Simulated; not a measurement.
## What biaxial strain +2.29 %, plane normal [111], relaxed out of plane does to CsPbBr3

Take CsPbBr$_{3}$ in the cubic perovskite structure (space group Pm-3m, No. 221; a = 6.003 Å) as the base. Axes: x, y, z lie along the cube axes.

Perturbation: tensile biaxial strain of 2.29 % in the plane normal to [111], as in epitaxy on a mismatched substrate; the out-of-plane cell vector and the atoms relax.

Computed with DFT with PBE, PAW potentials and a 420 eV plane-wave cutoff, scalar-relativistic without spin-orbit coupling. Settings: 6×6×6 k-points, 0.05 eV Fermi–Dirac smearing.

| quantity | base | changed | shift |
|---|---|---|---|
| volume per atom | 43.26 Å³ | 43.97 Å³ | +0.71 Å³ |
| space group | Pm-3m (No. 221) | R-3m (No. 166) | – |
| shortest interatomic distance | 3.001 Å | 3.020 Å | +0.0182 Å |
| energy relative to the base (free energy F) | 0 meV/atom | +2.8 meV/atom | +2.8 meV/atom |
| pressure (mean of the normal stresses, compression positive) | 0.00 GPa | -0.30 GPa | -0.30 GPa |
| band gap | 1.78 eV | 1.74 eV | -0.04 eV |
| gap character | – | direct at T | – |
| electron mass | – | 0.19 mₑ out of plane, 0.27 mₑ in plane (at R) | – |
| valley order (the lowest conduction-band minima on the path, energy above the VBM, named in the base's zone) | R along ⟨111⟩ 1.78 eV | R along [111] 1.74 eV; M along [110] 2.27 eV | – |
| out-of-plane strain | – | -2.85 % | – |
| ratio −ε⊥/ε∥ | – | 1.24 | – |
| mean in-plane stress (compression positive) | – | -0.5 GPa | – |

Final structure (turned so that z lies along the plane normal):

```yaml
crystal:
  lattice:
    - [8.68362, 0.00000, 0.00000]
    - [4.34181, 7.52023, 0.00000]
    - [4.34181, -2.50674, 3.36693]
  atoms:
    - { symbol: Cs, position: [0.00000, 0.00000, 0.00000] }
    - { symbol: Pb, position: [0.00000, 0.50000, 0.50000] }
    - { symbol: Br, position: [0.00000, 0.50000, 0.00000] }
    - { symbol: Br, position: [0.50000, 0.50000, 0.00000] }
    - { symbol: Br, position: [0.50000, 0.00000, 0.00000] }
```

Spin-orbit coupling, missing from the scalar runs, can matter with Pb. Effective masses come from finite differences of ±0.01 Å⁻¹. No phonon test of stability was made. Many cubic perovskites are stable only at high temperature; tilts and polar distortions were not tested. This is not the structure that CsPbBr3 has at room temperature and ambient pressure. Labels are those of the standard path for the cell's own space group.
